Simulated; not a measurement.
# 1T (CdI2-type) CoBr₂

Level of theory: PBE-D4 (PAW).

Run with plane-wave cutoff 520 eV, spin-polarised with parallel moments, scalar-relativistic PAW data made under PBE.

Cell (relaxed at this level):

```yaml
crystal:
  lattice:
    - [3.69178, 0.00000, 0.00000]
    - [-1.84589, 3.19718, 0.00000]
    - [0.00000, 0.00000, 6.08899]
  atoms:
    - { symbol: Co, position: [0.00000, 0.00000, 0.00000], spin: 3.0 }
    - { symbol: Br, position: [0.33333, 0.66667, 0.23500] }
    - { symbol: Br, position: [0.66667, 0.33333, 0.76500] }
```

```yaml
volume_per_atom: 23.95 Å³/atom
lattice_parameter_a: 3.692 Å
c axis length: 6.089 Å
```

Note: the magnetic order was assumed, not searched for or taken from measurement; the bulk modulus comes from volumes at which shape and atoms were relaxed.

Spins in the cell block are starting values.

The result took roughly 23 core-minutes.
